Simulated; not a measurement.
# Effect of holes 1.0×10^22 cm⁻³ on ZnSe

The parent structure is ZnSe in the zinc blende structure (space group F-43m, No. 216; a = 5.733 Å).

It is then changed as follows: 0.471 holes added to each cell, a density of 1.0×10^22 cm⁻³, with a uniform compensating background at fixed cell and a 300 K Fermi–Dirac width.

The values are results of PBE, no spin-orbit coupling, not measurements. k-mesh 23×23×23 (Γ-centred); smearing 0.0259 eV (Fermi–Dirac).

| quantity | base | changed | shift |
|---|---|---|---|
| gap between the host's bands | 1.15 eV | 1.42 eV | +0.27 eV |
| gap character | direct at Γ | direct at Γ | – |
| valley order (the lowest conduction-band minima on the path, energy above the VBM, named in the base's zone) | Γ 1.15 eV; L along ⟨111⟩ 2.49 eV | Γ 1.42 eV; L along ⟨111⟩ 2.77 eV | – |
| Fermi level relative to the doped band's edge (positive inside the band; to 0.05 eV) | – | +0.65 eV | – |

Final structure:

```
ZnSe
1.0
    0.00000     2.86650     2.86650
    2.86650     0.00000     2.86650
    2.86650     2.86650     0.00000
Se Zn
1 1
Direct
  0.75000   0.75000   0.75000
  0.00000   0.00000   0.00000
```
Cell charge +0.471072.

Charged cell with a jellium background: band edges are those of the host's band count, and energies are not comparable with the neutral cell. Gaps are Kohn–Sham eigenvalue differences; semilocal functionals usually give less than the measured gap. No symmetry-breaking start was tried, so stability is untested.
